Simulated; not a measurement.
MoSi2 under a change: pressure 0.7 GPa

Base system: MoSi2 (space group I4/mmm, No. 139; a = 3.202 Å, c = 7.819 Å).

The change: a hydrostatic pressure of 0.7 GPa.

Computed with r2SCAN (PAW; 500 eV plane waves; no spin-orbit coupling). Settings: 14×14×14 k-points, 0.05 eV Fermi–Dirac smearing.

```tsv
quantity	base	changed	shift
volume per atom	13.36 Å³	13.32 Å³	-0.04 Å³
lattice parameter a	3.202 Å	3.198 Å	-0.004 Å
c/a ratio	2.442	2.443	+0.001
shortest interatomic distance	2.575 Å	2.574 Å	-0.0016 Å
enthalpy H = E + PV relative to the base's energy	–	+0.06 eV/atom	–
band gap	zero	zero	–
```

Final structure:

```yaml
crystal:
  lattice:
    - [-1.59903, 1.59903, 3.90575]
    - [1.59903, -1.59903, 3.90575]
    - [1.59903, 1.59903, -3.90575]
  atoms:
    - { symbol: Mo, position: [0.00000, 0.00000, 0.00000] }
    - { symbol: Si, position: [0.33525, 0.33525, 0.00000] }
    - { symbol: Si, position: [0.66475, 0.66475, 0.00000] }
```

Load acts through the strain it causes; cell and atoms are relaxed under it. Whether these cells are dynamically stable was not tested. The final runs are not spin-polarised.
